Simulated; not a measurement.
Output of an unnamed-code run (abridged):

```
WARN dft: RAYON_NUM_THREADS=1 ignored (pool sized by the plan → 1); use --threads N
Pseudopotentials: kind: paw
Pseudopotential: Pb, paw, valence charge 14
Pseudopotential: O, paw, valence charge 6
Crystal: 12 atoms, lattice volume = 331.109 Å³
Basis set: ecut = 420 eV, 6485 PW (Γ), exchange–correlation on 48×72×256 points (8 copies of the dense FFT grid, shifted against one another)
Bands: 64, of which v1, the nominal top of the filled ones, is band 52 counted from 1 (51 counted from 0)
Symmetry: 2 space group operations
Space group: Pm (ITA 6), of the structure as read, at distance tolerance 6.9e-5 Å
k-points: 12 of 35 (time reversal used)
Initial density: superposition of atomic densities (neutral atoms: chi_scale 0, normalization atom)
Initial wavefunctions: pseudopotential atomic-orbital guess
Eigensolver: davidson
Functional: x = pbe(κ = 0.804, μ = 0.2195149727645171), c = pbe(β = 0.06672455060314922)
SCF iter   1: F=—  HF=-52172.026779 eV  |F-HF|=—  |Δ(HF+E_count)|=         —  Δρ=1.13e-1  dr2=9.90e1  ethr=3.10e-3  ⟨swp⟩=6.2  Hψ=3501  notcnv=0  defer=18
all-band conjugate gradients solve this SCF's bands
preconditioner: auto → LDOS
SCF iter   2: F=—  HF=-52181.029136 eV  |F-HF|=—  |Δ(HF+E_count)|=    9.00e0  Δρ=1.89e-1  dr2=1.38e2  ethr=3.10e-3  ⟨swp⟩=5.4  Hψ=2479  notcnv=0  defer=57
SCF iter   3: F=—  HF=-52162.831466 eV  |F-HF|=—  |Δ(HF+E_count)|=    1.82e1  Δρ=7.06e-2  dr2=2.05e1  ethr=3.10e-3  ⟨swp⟩=4.3  Hψ=1917  notcnv=0  defer=67
SCF iter   4: F=—  HF=-52161.084815 eV  |F-HF|=—  |Δ(HF+E_count)|=    1.75e0  Δρ=3.01e-2  dr2=6.54e0  ethr=3.10e-3  ⟨swp⟩=3.4  Hψ=1638  notcnv=0  defer=64
SCF iter   5: F=—  HF=-52160.486958 eV  |F-HF|=—  |Δ(HF+E_count)|=   5.98e-1  Δρ=1.76e-2  dr2=2.69e0  ethr=3.10e-3  ⟨swp⟩=3.0  Hψ=967  notcnv=0  defer=66
SCF iter   6: F=—  HF=-52160.311520 eV  |F-HF|=—  |Δ(HF+E_count)|=   1.75e-1  Δρ=1.52e-2  dr2=1.08e0  ethr=2.59e-3  ⟨swp⟩=2.8  Hψ=917  notcnv=0  defer=67
SCF iter   7: F=—  HF=-52160.233250 eV  |F-HF|=—  |Δ(HF+E_count)|=   7.83e-2  Δρ=8.83e-3  dr2=5.14e-1  ethr=1.03e-3  ⟨swp⟩=2.7  Hψ=1082  notcnv=0  defer=69
   [... 6 lines left out ...]
SCF iter  14: F=—  HF=-52160.199741 eV  |F-HF|=—  |Δ(HF+E_count)|=   1.26e-5  Δρ=1.05e-4  dr2=8.87e-5  ethr=4.92e-7  ⟨swp⟩=1.2  Hψ=699  notcnv=0  defer=69
SCF iter  15: F=—  HF=-52160.199395 eV  |F-HF|=—  |Δ(HF+E_count)|=   3.45e-4  Δρ=5.54e-5  dr2=8.67e-6  ethr=8.53e-8  ⟨swp⟩=1.4  Hψ=741  notcnv=0  defer=69
SCF iter  16: F=—  HF=-52160.199397 eV  |F-HF|=—  |Δ(HF+E_count)|=   1.99e-6  Δρ=2.91e-5  dr2=2.92e-6  ethr=8.34e-9  ⟨swp⟩=2.0  Hψ=1043  notcnv=0  defer=69
SCF iter  17: F=—  HF=-52160.199398 eV  |F-HF|=—  |Δ(HF+E_count)|=   8.86e-7  Δρ=8.10e-6  dr2=6.14e-7  ethr=2.81e-9  ⟨swp⟩=1.9  Hψ=830  notcnv=0  defer=69
SCF iter  18: F=—  HF=-52160.199398 eV  |F-HF|=—  |Δ(HF+E_count)|=   1.56e-7  Δρ=5.74e-6  dr2=1.37e-7  ethr=5.91e-10  ⟨swp⟩=1.2  Hψ=759  notcnv=0  defer=69
SCF iter  19: F=-52160.199398 eV  HF=-52160.199398 eV  |F-HF|=3.76e-8  |Δ(HF+E_count)|=   1.31e-8  Δρ=4.09e-6  dr2=4.95e-8  ethr=9.62e-11  ⟨swp⟩=16.4  Hψ=4660  notcnv=0
SCF 1 converged in 19 iterations: F = -52160.199398 eV  dr2 = 4.95e-8
SCF converged after 19 iterations
Free energy (F): -52160.199398 eV
Harris-Foulkes:  -52160.199398 eV  (|F-HF|=3.76e-8)
Internal energy: -52160.180685 eV  (E = F + TS)
E sigma→0 (E₀):  -52160.190042 eV
Entropy (-TS):   -0.018713 eV (-1.559 meV/atom)
Fermi energy:    0.767713 eV
--- Per-component energies (eV) ---
  E_band       = -893.663417
  E_kinetic    = 2508.268992
  E_local      = -47093.497823  (includes V_loc(G=0)·N_el)
  E_nonlocal   = 1665.428934
  E_hartree    = 22379.654803
  E_xc         = -1371.119030
  E_vxc        = -1252.801446  (∫ρ·V_xc dr)
  E_paw        = -42910.180455  (= ΣΔE_a)
  E_vpaw       = -1480.392398  (= ΣTr[D̂ρ^β])
  E_aug_tail   = 0.005789  (compensation charges beyond the density's cutoff)
  E_ewald      = 12661.258104
  E_smearing   = -0.018713  (= −TS)
  E_closure    = -0.000000  (closes the sum)
  Σ components = -52160.199398   (vs F -52160.199398, Δ=0.00e0)
--- Forces (eV/Å), atoms counted from 1 ---
  atom   1  Pb     0.00000000    -0.05775488    -0.10137042
  atom   2  Pb     0.00000000     0.00992608    -0.86939928
  atom   3  Pb     0.00000000     0.13664635     0.32504175
  atom   4  Pb     0.00000000    -0.08724866    -0.39389169
  atom   5  O      0.00000000    -0.05143654    -0.12160192
  atom   6  O      0.00000000     0.22296456     0.45022693
  atom   7  O      0.00000000    -0.06397190     0.20317248
  atom   8  O      0.00000000    -0.01530905     0.06723621
  atom   9  O      0.00000000    -0.07198816    -0.00217380
  atom  10  O      0.00000000    -0.21293843     0.13505588
  atom  11  O      0.00000000    -0.04682136     0.13409024
  atom  12  O      0.00000000     0.23789821     0.17363656
  max |Σ_I F_I| component: 3.38e-5 eV/Å
--- Stress (GPa, compression-positive) ---
        1.596122      -0.000000      -0.000000
       -0.000000       0.682911       0.297771
       -0.000000       0.297770       1.312534
  P = ⅓ Tr σ = 1.1972 GPa (11.972 kbar)
  The stress holds the Pulay correction. Without it, at fixed plane waves, as pw.x and ABINIT print it: P = 1.0144 GPa
--- Band table (eV; the first three rows and the last of 12) ---
  k-point 0: bands = ["-17.1811", "-17.1234", "-16.8066", "-16.7081", "-16.1168", "-15.9801", "-15.4144", "-15.1891", "-14.5445", "-14.5291", "-14.5118", "-14.4602", "-14.4414", "-14.3778", "-14.3634", "-14.2956", "-14.2883", "-14.2409", "-14.2331", [...]
  k-point 1: bands = ["-17.1691", "-17.1152", "-16.8009", "-16.7125", "-16.0977", "-16.0275", "-15.4193", "-15.1583", "-14.5453", "-14.5233", "-14.5014", "-14.4613", "-14.4417", "-14.3685", "-14.3528", "-14.2992", "-14.2882", "-14.2324", "-14.2306", [...]
  k-point 2: bands = ["-17.1540", "-17.1006", "-16.7923", "-16.7166", "-16.1188", "-16.0185", "-15.4344", "-15.1501", "-14.5466", "-14.5253", "-14.4906", "-14.4629", "-14.4423", "-14.3672", "-14.3345", "-14.3104", "-14.2879", "-14.2319", "-14.2313", [...]
  k-point 11: bands = ["-17.0207", "-16.9871", "-16.7402", "-16.6930", "-16.3076", "-16.2573", "-15.7274", "-15.2131", "-14.4685", "-14.4180", "-14.3771", "-14.3385", "-14.3136", "-14.3088", "-14.2845", "-14.2466", "-14.2381", "-14.2084", [...]
```

The structure:

```xyz
12
Lattice="3.4462 0.0000 0.0000 0.0000 5.0494 0.0000 0.0000 0.0000 19.0281" Properties=species:S:1:pos:R:3 pbc="T T T"
Pb     0.0000     0.0000     9.0331
Pb     1.7231     2.5247     6.5356
Pb     0.0000     0.0000    14.0281
Pb     1.7231     2.5247    11.5306
O      0.0000     1.5523     5.5737
O      0.0000     3.4971     7.4975
O      1.7231     4.0770     5.0000
O      1.7231     0.9724     8.0712
O      0.0000     1.5523    10.5687
O      0.0000     3.4971    12.4924
O      1.7231     4.0770     9.9950
O      1.7231     0.9724    13.0662
```

Reconstruct the input of this run.

Other spellings and defaults could give the same log, and not every line can be read from it. The input that was run (DFT, PBE, plane waves, PAW files):

Unnamed-code input:
```yaml
# PbO2
crystal:
  lattice:
    - [3.44615800, 0.00000000, 0.00000000]
    - [0.00000000, 5.04940500, 0.00000000]
    - [0.00000000, 0.00000000, 19.02810000]
  atoms:
    - { symbol: Pb, position: [0.00000000, 0.00000000, 0.47472400] }
    - { symbol: Pb, position: [0.50000000, 0.50000000, 0.34347100] }
    - { symbol: Pb, position: [0.00000000, 0.00000000, 0.73723100] }
    - { symbol: Pb, position: [0.50000000, 0.50000000, 0.60597700] }
    - { symbol: O, position: [0.00000000, 0.30743000, 0.29291900] }
    - { symbol: O, position: [0.00000000, 0.69257000, 0.39402300] }
    - { symbol: O, position: [0.50000000, 0.80743000, 0.26276900] }
    - { symbol: O, position: [0.50000000, 0.19257000, 0.42417300] }
    - { symbol: O, position: [0.00000000, 0.30743000, 0.55542600] }
    - { symbol: O, position: [0.00000000, 0.69257000, 0.65652400] }
    - { symbol: O, position: [0.50000000, 0.80743000, 0.52527600] }
    - { symbol: O, position: [0.50000000, 0.19257000, 0.68667900] }
basis:
  ecutwfc: 420.0
kpoints:
  mp_grid: { grid: [7, 5, 1] }
hamiltonian:
  xc: pbe
  pseudopotentials: { paw: { folder: ./paw }, kind: paw }
scf:
  occupations: { method: gaussian, width: 0.05 }
output:
  forces: true
  eigenvalues: true
  stress: true
```

The starting cell comes from a database of computed structures (which also holds hypothetical and non-ambient phases and stackings), without a prior relaxation at this level. The slab is cut from that crystal, and its faces are unrelaxed. Its lattice was rescaled in the plane by a random factor within 2.5 % of one. Spin-orbit coupling is off. Spin polarisation is off, though cut faces can carry moments; the slab shows no gap. The two faces of this cut differ, and no dipole correction was used.

The unnamed code is a program for electronic structure.
